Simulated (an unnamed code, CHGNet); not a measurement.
For MgCO3 (R-3c, No. 167), the machine-learned potential CHGNet 0.3.0 (trained on PBE and PBE+U data) gives:

* **equilibrium lattice constant a**: 4.663 Å
* **lattice parameter c**: 15.426 Å

Q: What does PBE0 in the unnamed code (PAW) give for the same quantities?

A: 
- lattice constant a: 4.633 Å (drops by 0.6 %)
- lattice parameter c: 15.049 Å (decreases by 2.4 %)

Changes are worked out from the printed values.

Unless a cell is named, each level is at its own relaxed cell (CHGNet 0.3.0 9.68, PBE0 9.33 Å³/atom).

The unnamed code's density-functional and Hartree–Fock values are scalar-relativistic unless marked +SOC, with PAW data made under PBE.

The unnamed code is an electronic-structure program.
